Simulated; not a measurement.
The parent structure is ZnGeP2 in the chalcopyrite structure (space group I-42d, No. 122; a = 5.4999 Å, c = 10.8444 Å). Axes: x, y, z lie along a, b, c of the conventional cell.

Method: Kohn–Sham DFT with the PBE functional, run with PAW and 420 eV plane waves, spin-orbit coupling left out.

Before the change:

Shortest interatomic distance: 2.360 Å

Perturbation: a pure shear with ε_yz = ε_zy = -0.0133, atoms relaxed at fixed cell.

Question: How does this affect the energy relative to the base?

Answer: The energy increases by 2.8 meV/atom.

Question: What does the calculation give for the stress after the change?

Answer: The stress (xx, yy, zz, yz, xz, xy; compression positive) is (0.00, 0.04, 0.04, 1.67, 0.00, 0.00) GPa.

Question: What does the calculation give for the largest internal atomic displacement after the change?

Answer: The largest internal atomic displacement amounts to 0.014 Å.

Question: Estimate the effect on the shortest interatomic distance.

Answer: The shortest interatomic distance drops by 0.010 Å (2.360 Å → 2.350 Å).

The cells carry an imposed strain or load. Stability against distortions was not tested.
